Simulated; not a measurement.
# The (001) surface of monoclinic ZrO2 in its 1x1 cell (cut with top plane Zr, bottom plane Zr), outermost plane spacing 0.32 Å in the ideal cut (one of several cuts of this face) (in the relaxation O ended outermost)

Method: PBE (plane waves to 420 eV, PAW).

Set-up: 30 atoms, O20Zr10, 12.8 Å thick at the start; mesh 5x5x1; 0.025 eV smearing; dipole correction on; all atoms relaxed; symmetry of the start imposed; no spin, no spin-orbit, no U.

```json
{
  "surface energy (mean of both faces)": "1.97 J/m²",
  "surface_energy_before_relaxation": "3.33 J/m²",
  "ionisation potential (bulk valence edge below the top vacuum level)": "4.56 eV",
  "electron affinity (the ionisation potential less the bulk band gap)": "0.91 eV",
  "energy_released_by_relaxation": "4.63 eV",
  "cost": "about 19 core-minutes (a rough figure)"
}
```
